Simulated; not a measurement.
Consider this model of liquid or glassy (it is in mid-quench) Si₂₄O₄₈H₂. The frame is taken from the quench, at a set temperature of 1440 K (mean kinetic temperature of the ramp that ends there 1590 K), run with the CHGNet potential and a short-range wall. O atoms were pushed apart under 1.9 Å during the dynamics, to hinder bonds among them. The volume is set by the preparation, not predicted. It is a model cell: composition and starting density were chosen by hand, and all elements were melted together. Formal charges leave 2 electrons over. The stretch lasted under a few ps.

```yaml
crystal:
  lattice:
    - [10.59170, 0.00000, 0.00000]
    - [0.00000, 10.59170, 0.00000]
    - [0.00000, 0.00000, 10.59170]
  atoms:
    - { symbol: Si, position: [0.27429, 0.82993, 0.92842] }
    - { symbol: Si, position: [0.57952, 0.47685, 0.98312] }
    - { symbol: Si, position: [0.64054, 0.57255, 0.71533] }
    - { symbol: Si, position: [0.84570, 0.00022, 0.59724] }
    - { symbol: Si, position: [0.80068, 0.29671, 0.00419] }
    - { symbol: Si, position: [0.36132, 0.93014, 0.29091] }
    - { symbol: Si, position: [0.20155, 0.28549, 0.85497] }
    - { symbol: Si, position: [0.88303, 0.08115, 0.32508] }
    - { symbol: Si, position: [0.35180, 0.09335, 0.96220] }
    - { symbol: Si, position: [0.31357, 0.67015, 0.39892] }
    - { symbol: Si, position: [0.17897, 0.77142, 0.64767] }
    - { symbol: Si, position: [0.39251, 0.40459, 0.37507] }
    - { symbol: Si, position: [0.17676, 0.30704, 0.56366] }
    - { symbol: Si, position: [0.30218, 0.01456, 0.53713] }
    - { symbol: Si, position: [0.32506, 0.32997, 0.08346] }
    - { symbol: Si, position: [0.64166, 0.33456, 0.56181] }
    - { symbol: Si, position: [0.92038, 0.43375, 0.48897] }
    - { symbol: Si, position: [0.56885, 0.03577, 0.58367] }
    - { symbol: Si, position: [0.53493, 0.91988, 0.04763] }
    - { symbol: Si, position: [0.90769, 0.29920, 0.26363] }
    - { symbol: Si, position: [0.90942, 0.69006, 0.62168] }
    - { symbol: Si, position: [0.77855, 0.01873, 0.06377] }
    - { symbol: Si, position: [0.93077, 0.13128, 0.84342] }
    - { symbol: Si, position: [0.14739, 0.77666, 0.18003] }
    - { symbol: O, position: [0.20730, 0.65844, 0.28008] }
    - { symbol: O, position: [0.33663, 0.04504, 0.38391] }
    - { symbol: O, position: [0.20280, 0.73262, 0.02818] }
    - { symbol: O, position: [0.78483, 0.59887, 0.71210] }
    - { symbol: O, position: [0.50819, 0.04644, 0.94295] }
    - { symbol: O, position: [0.90579, 0.43847, 0.32939] }
    - { symbol: O, position: [0.25117, 0.37456, 0.43582] }
    - { symbol: O, position: [0.43698, 0.80629, 0.97422] }
    - { symbol: O, position: [0.59075, 0.44604, 0.65527] }
    - { symbol: O, position: [0.71186, 0.41804, 0.02878] }
    - { symbol: O, position: [0.86382, 0.83047, 0.60134] }
    - { symbol: O, position: [0.07716, 0.18716, 0.87710] }
    - { symbol: O, position: [0.57465, 0.67367, 0.63057] }
    - { symbol: O, position: [0.47281, 0.38002, 0.01175] }
    - { symbol: O, position: [0.73755, 0.16017, 0.07126] }
    - { symbol: O, position: [0.91214, 0.57402, 0.52896] }
    - { symbol: O, position: [0.05169, 0.69605, 0.67803] }
    - { symbol: O, position: [0.87721, 0.04704, 0.46614] }
    - { symbol: O, position: [0.32270, 0.18232, 0.84247] }
    - { symbol: O, position: [0.69740, 0.98226, 0.62855] }
    - { symbol: O, position: [0.03508, 0.33755, 0.54524] }
    - { symbol: O, position: [0.59277, 0.19610, 0.63624] }
    - { symbol: O, position: [0.00814, 0.17379, 0.29178] }
    - { symbol: O, position: [0.78812, 0.21181, 0.30581] }
    - { symbol: O, position: [0.25363, 0.97836, 0.94721] }
    - { symbol: O, position: [0.43400, 0.00492, 0.63725] }
    - { symbol: O, position: [0.48109, 0.92273, 0.18390] }
    - { symbol: O, position: [0.37471, 0.82278, 0.38064] }
    - { symbol: O, position: [0.86143, 0.00299, 0.91845] }
    - { symbol: O, position: [0.34261, 0.37647, 0.22739] }
    - { symbol: O, position: [0.85079, 0.98745, 0.20990] }
    - { symbol: O, position: [0.79127, 0.34801, 0.52271] }
    - { symbol: O, position: [0.58826, 0.54729, 0.85251] }
    - { symbol: O, position: [0.39993, 0.55094, 0.39727] }
    - { symbol: O, position: [0.56701, 0.01996, 0.43018] }
    - { symbol: O, position: [0.18421, 0.15444, 0.54729] }
    - { symbol: O, position: [0.32314, 0.17233, 0.08795] }
    - { symbol: O, position: [0.92076, 0.29852, 0.08927] }
    - { symbol: O, position: [0.83069, 0.25184, 0.86606] }
    - { symbol: O, position: [0.19242, 0.37550, 0.71449] }
    - { symbol: O, position: [0.69034, 0.89492, 0.05000] }
    - { symbol: O, position: [0.20236, 0.37921, 0.98085] }
    - { symbol: O, position: [0.22956, 0.91245, 0.20091] }
    - { symbol: O, position: [0.53975, 0.35961, 0.43405] }
    - { symbol: O, position: [0.22464, 0.69172, 0.51614] }
    - { symbol: O, position: [0.26494, 0.78458, 0.77968] }
    - { symbol: O, position: [0.19496, 0.91902, 0.56907] }
    - { symbol: O, position: [0.92924, 0.06711, 0.70588] }
    - { symbol: H, position: [0.50047, 0.62322, 0.59039] }
    - { symbol: H, position: [0.56311, 0.09273, 0.38561] }
```

Calculation: PBE, scalar-relativistic without spin-orbit coupling (plane waves to 420 eV, PAW). Sampling: the zone centre alone; Fermi-Dirac width 0.1 eV; no spin polarisation.

Problem. What static pressure (without the ions' kinetic part) does the frame have on this sampling and cutoff?

Solution. -1.02 GPa

Problem. Predict the force on each atom.

Solution. 
```json
[
 {"atom": "Si1", "Fx": "3.53", "Fy": "-2.63", "Fz": "1.90"},
 {"atom": "Si2", "Fx": "0.48", "Fy": "1.15", "Fz": "0.41"},
 {"atom": "Si3", "Fx": "1.15", "Fy": "0.03", "Fz": "-0.01"},
 {"atom": "Si4", "Fx": "-0.86", "Fy": "-4.96", "Fz": "4.48"},
 {"atom": "Si5", "Fx": "-2.01", "Fy": "-2.14", "Fz": "2.18"},
 {"atom": "Si6", "Fx": "-1.12", "Fy": "2.21", "Fz": "-6.46"},
 {"atom": "Si7", "Fx": "-1.36", "Fy": "-0.34", "Fz": "-2.80"},
 {"atom": "Si8", "Fx": "0.06", "Fy": "3.34", "Fz": "-4.32"},
 {"atom": "Si9", "Fx": "2.65", "Fy": "-1.43", "Fz": "-1.80"},
 {"atom": "Si10", "Fx": "-2.80", "Fy": "3.80", "Fz": "-3.37"},
 {"atom": "Si11", "Fx": "2.74", "Fy": "1.09", "Fz": "-1.68"},
 {"atom": "Si12", "Fx": "0.24", "Fy": "-2.62", "Fz": "0.51"},
 {"atom": "Si13", "Fx": "2.99", "Fy": "-0.37", "Fz": "0.31"},
 {"atom": "Si14", "Fx": "-0.38", "Fy": "4.52", "Fz": "-0.45"},
 {"atom": "Si15", "Fx": "1.26", "Fy": "0.76", "Fz": "-1.11"},
 {"atom": "Si16", "Fx": "-2.59", "Fy": "-1.44", "Fz": "-0.11"},
 {"atom": "Si17", "Fx": "-0.51", "Fy": "-3.93", "Fz": "-0.81"},
 {"atom": "Si18", "Fx": "0.88", "Fy": "5.17", "Fz": "-0.71"},
 {"atom": "Si19", "Fx": "-1.40", "Fy": "-1.62", "Fz": "-5.17"},
 {"atom": "Si20", "Fx": "0.94", "Fy": "-1.83", "Fz": "-3.29"},
 {"atom": "Si21", "Fx": "-2.99", "Fy": "-0.75", "Fz": "3.11"},
 {"atom": "Si22", "Fx": "3.53", "Fy": "-1.66", "Fz": "-0.62"},
 {"atom": "Si23", "Fx": "0.25", "Fy": "-0.77", "Fz": "1.76"},
 {"atom": "Si24", "Fx": "0.92", "Fy": "-0.90", "Fz": "-0.49"},
 {"atom": "O25", "Fx": "0.88", "Fy": "0.99", "Fz": "-0.30"},
 {"atom": "O26", "Fx": "-0.56", "Fy": "1.64", "Fz": "2.11"},
 {"atom": "O27", "Fx": "-0.62", "Fy": "1.09", "Fz": "-0.12"},
 {"atom": "O28", "Fx": "4.38", "Fy": "2.34", "Fz": "-0.09"},
 {"atom": "O29", "Fx": "-1.99", "Fy": "-0.61", "Fz": "2.59"},
 {"atom": "O30", "Fx": "1.32", "Fy": "-0.78", "Fz": "0.42"},
 {"atom": "O31", "Fx": "0.57", "Fy": "-1.02", "Fz": "2.60"},
 {"atom": "O32", "Fx": "-0.14", "Fy": "1.41", "Fz": "0.00"},
 {"atom": "O33", "Fx": "0.31", "Fy": "-3.18", "Fz": "-1.50"},
 {"atom": "O34", "Fx": "0.48", "Fy": "-0.05", "Fz": "-0.32"},
 {"atom": "O35", "Fx": "0.55", "Fy": "1.84", "Fz": "-0.76"},
 {"atom": "O36", "Fx": "-1.17", "Fy": "-0.01", "Fz": "-0.87"},
 {"atom": "O37", "Fx": "-3.97", "Fy": "1.29", "Fz": "-2.55"},
 {"atom": "O38", "Fx": "-3.91", "Fy": "-1.80", "Fz": "1.02"},
 {"atom": "O39", "Fx": "-1.63", "Fy": "2.10", "Fz": "-0.89"},
 {"atom": "O40", "Fx": "0.85", "Fy": "0.92", "Fz": "-1.68"},
 {"atom": "O41", "Fx": "-0.35", "Fy": "0.50", "Fz": "0.91"},
 {"atom": "O42", "Fx": "0.81", "Fy": "-0.32", "Fz": "-0.74"},
 {"atom": "O43", "Fx": "-1.01", "Fy": "2.41", "Fz": "-0.49"},
 {"atom": "O44", "Fx": "1.50", "Fy": "-0.94", "Fz": "1.34"},
 {"atom": "O45", "Fx": "-5.13", "Fy": "2.82", "Fz": "-1.73"},
 {"atom": "O46", "Fx": "0.72", "Fy": "0.58", "Fz": "-2.60"},
 {"atom": "O47", "Fx": "-0.18", "Fy": "0.96", "Fz": "0.30"},
 {"atom": "O48", "Fx": "-0.65", "Fy": "-0.47", "Fz": "0.54"},
 {"atom": "O49", "Fx": "-0.80", "Fy": "-0.06", "Fz": "-0.10"},
 {"atom": "O50", "Fx": "-3.90", "Fy": "-0.81", "Fz": "-0.89"},
 {"atom": "O51", "Fx": "-1.38", "Fy": "1.48", "Fz": "3.55"},
 {"atom": "O52", "Fx": "1.07", "Fy": "-7.73", "Fz": "4.27"},
 {"atom": "O53", "Fx": "0.88", "Fy": "2.11", "Fz": "2.16"},
 {"atom": "O54", "Fx": "0.81", "Fy": "0.13", "Fz": "-0.26"},
 {"atom": "O55", "Fx": "-0.43", "Fy": "-0.49", "Fz": "-1.17"},
 {"atom": "O56", "Fx": "-0.54", "Fy": "0.50", "Fz": "0.94"},
 {"atom": "O57", "Fx": "-0.90", "Fy": "0.56", "Fz": "2.43"},
 {"atom": "O58", "Fx": "2.12", "Fy": "2.00", "Fz": "0.41"},
 {"atom": "O59", "Fx": "1.03", "Fy": "-3.05", "Fz": "1.78"},
 {"atom": "O60", "Fx": "3.03", "Fy": "-1.43", "Fz": "1.02"},
 {"atom": "O61", "Fx": "0.09", "Fy": "1.76", "Fz": "0.97"},
 {"atom": "O62", "Fx": "2.07", "Fy": "1.81", "Fz": "4.37"},
 {"atom": "O63", "Fx": "0.96", "Fy": "-0.35", "Fz": "-2.53"},
 {"atom": "O64", "Fx": "0.92", "Fy": "-2.53", "Fz": "0.90"},
 {"atom": "O65", "Fx": "-2.19", "Fy": "0.13", "Fz": "0.01"},
 {"atom": "O66", "Fx": "2.76", "Fy": "-1.05", "Fz": "1.46"},
 {"atom": "O67", "Fx": "0.93", "Fy": "-0.28", "Fz": "1.11"},
 {"atom": "O68", "Fx": "-1.66", "Fy": "-0.52", "Fz": "-0.78"},
 {"atom": "O69", "Fx": "-0.30", "Fy": "-0.25", "Fz": "3.83"},
 {"atom": "O70", "Fx": "-1.20", "Fy": "-0.15", "Fz": "-1.32"},
 {"atom": "O71", "Fx": "-1.67", "Fy": "-3.40", "Fz": "2.19"},
 {"atom": "O72", "Fx": "-0.07", "Fy": "0.21", "Fz": "-1.66"},
 {"atom": "H73", "Fx": "1.84", "Fy": "1.68", "Fz": "0.85"},
 {"atom": "H74", "Fx": "-0.15", "Fy": "3.30", "Fz": "-2.18"}
]
```
(forces in eV/Å)
